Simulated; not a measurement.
## Response to strain in ZnS

Start from ZnS in the wurtzite structure (space group P6_3mc, No. 186; a = 3.8451 Å, c = 6.3057 Å). Axes: x lies along a and z along c of the hexagonal cell.

Strains are applied to the cell and any free atomic positions relax; under biaxial strain the out-of-plane vector relaxes too.

All numbers come from PBE, spin-orbit coupling left out, earlier PAW set.

```csv
case,electron mass,band gap,space group,volume per atom
base,"0.16 mₑ along c, 0.18 mₑ across (at Γ)",2.07 eV,P6_3mc (No. 186),20.19 Å³
"biaxial strain −2.15 %, plane normal [001], relaxed out of plane","0.15 mₑ out of plane, 0.19 mₑ in plane (at Γ)",2.09 eV,P6_3mc (No. 186),19.57 Å³
"biaxial strain +0.45 %, plane normal [001], relaxed out of plane","0.16 mₑ along k, 0.18 mₑ across (at Γ)",2.06 eV,P6_3mc (No. 186),20.32 Å³
"biaxial strain +0.59 %, plane normal [001], relaxed out of plane","0.16 mₑ out of plane, 0.18 mₑ in plane (at Γ)",2.06 eV,P6_3mc (No. 186),20.36 Å³
"biaxial strain +3.15 %, plane normal [001], relaxed out of plane",0.16 mₑ (at Γ),1.85 eV,P6_3mc (No. 186),21.11 Å³
isotropic strain +5.88 %,"0.13 mₑ along c, 0.14 mₑ across (at Γ)",1.36 eV,P6_3mc (No. 186),23.96 Å³
uniaxial strain ε_xx = +4.55 %,___,___,Cmc2_1 (No. 36),21.10 Å³
uniaxial strain ε_yy = −3.50 %,"0.18 mₑ along x, 0.20 mₑ along y, 0.15 mₑ along z (at Γ)",2.09 eV,Cmc2_1 (No. 36),19.48 Å³
uniaxial strain ε_zz = −1.08 %,"0.16 mₑ along z, 0.18 mₑ across (at Γ)",2.15 eV,P6_3mc (No. 186),19.97 Å³
uniaxial strain ε_zz = +3.93 %,"0.14 mₑ along z, 0.18 mₑ across (at Γ)",1.79 eV,P6_3mc (No. 186),20.98 Å³
```

### Question
Fill in the withheld entries from the trend.

### Answer

- uniaxial strain ε_xx = +4.55 %, electron mass: 0.17 mₑ along y, 0.16 mₑ across (at Γ)
- uniaxial strain ε_xx = +4.55 %, band gap: 1.84 eV

Masses are band curvatures over ±0.01 Å⁻¹ around the edge. Along k means along the line from Γ to the band edge. Semilocal Kohn–Sham gaps tend to fall short of experiment. Whether these cells are dynamically stable was not tested.
